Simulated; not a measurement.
The reference is CsSnBr3 in the cubic perovskite structure (space group Pm-3m, No. 221; a = 5.764 Å). Axes: x, y, z lie along the cube axes.

Levels (PAW, earlier PAW set): PBEsol (420 eV, spin-orbit coupling left out); HSE06 (420 eV, scalar-relativistic without spin-orbit coupling).

Its gap is 0.22 eV with PBEsol and 0.69 eV with HSE06.

It is then changed as follows: biaxial strain +4.27 %, plane normal [001], relaxed out of plane (Cartesian); in-plane vectors clamped, the third vector and the atoms free.

With PBEsol the gap becomes 0.46 eV.

Q: If the HSE06 correction stayed the same, what would the HSE06 gap be, and what does the HSE06 run give?

A: A rigid correction of +0.47 eV gives 0.93 eV. The HSE06 run gives 0.98 eV, so the correction itself changes by +0.05 eV.

Single points use the geometry relaxed with PBEsol. The hybrid gap comes from the SCF mesh plus the semilocal run's edge points and a few special points and is an upper bound. Stability against distortions was not tested. Many cubic perovskites are stable only at high temperature; tilts and polar distortions were not tested. A zero or small gap of CsSnBr3 can be the functional's error rather than a property of the material.
